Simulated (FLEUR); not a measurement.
## Short convergence ladders for GaP (R3m, 2 atoms in the cell)

```
CELL_PARAMETERS angstrom
      0.00000     2.73318     2.73318
      2.73318     0.00000     2.73318
      2.73318     2.73318     0.00000
ATOMIC_POSITIONS crystal
  Ga 0.00528 0.00528 0.00528
  P  0.25000 0.25000 0.25000
```

Base method: PBE, all-electron FLAPW (FLEUR), scalar-relativistic valence run with FLEUR.

Base settings: Kmax = 4.1 1/bohr; GmaxXC = 14.3 1/bohr; xcFunctional = pbe; jspins = 1; l_soc = F; mode = hist; fermiSmearingEnergy = 0.00073499 Htr; mesh (inpgen div1-3) = 3 3 3; inpgen gamma flag = false; Gmax = 14.3 1/bohr.

Core times come from one kind of shared machine, to one figure; runs under 30 s give none. They scatter by as much as they differ, so they show no trend of cost with Gmax.

**The density cutoff**

Moved along: GmaxXC.

The mesh stays at the base's, so the ladder's end is converged at best in this setting alone.

Only quantities that move along the ladder and can be compared are tabulated; the gap is left out on so coarse a mesh.

These are the values that this program gave, and no reference: the default basis lacks the next d shell.

```tsv
Gmax	free energy less the last step's (meV/atom)
8.2 1/bohr	10.10
9.2 1/bohr	0.26
10 1/bohr	-2.86
11.6 1/bohr	0.59
13 1/bohr	-0.01
14.2 1/bohr	-0.18
14.3 1/bohr	-0.17
16.4 1/bohr	0.00
```

Coarsest Gmax that holds the free energy within 5 meV/atom of the last step, with all finer ones: 9.2 1/bohr; the step before is off by 10 meV/atom.

**The setting Gmax**

Moved along: GmaxXC.

The mesh stays at the base's, so the ladder's end is converged at best in this setting alone.

Only quantities that move along the ladder and can be compared are tabulated; the gap is left out on so coarse a mesh.

These are the values that this program gave, and no reference: the default basis lacks the next d shell.

| Gmax | free energy less the last step's (meV/atom) | core time / last (rough) |
|---|---|---|
| 9 1/bohr | 1.38 | 0.6 |
| 10.2 1/bohr | -2.09 | – |
| 12.3 1/bohr | 0.37 | – |
| 14.3 1/bohr | -0.18 | 0.7 |
| 18.4 1/bohr | -0.03 | 0.5 |
| 20.5 1/bohr | 0.00 | 1 |

Coarsest Gmax that holds the free energy within 1 meV/atom of the last step, with all finer ones: 12.3 1/bohr; the step before is off by 2.1 meV/atom.

On the base run: the starting cell has typed, rounded lattice constants, without a prior relaxation at this level. Its lattice was rescaled by up to half a per cent. One atom was moved a little off its site on purpose. Values depend on the basis (sphere radii, cutoffs, local orbitals), which need not be converged.
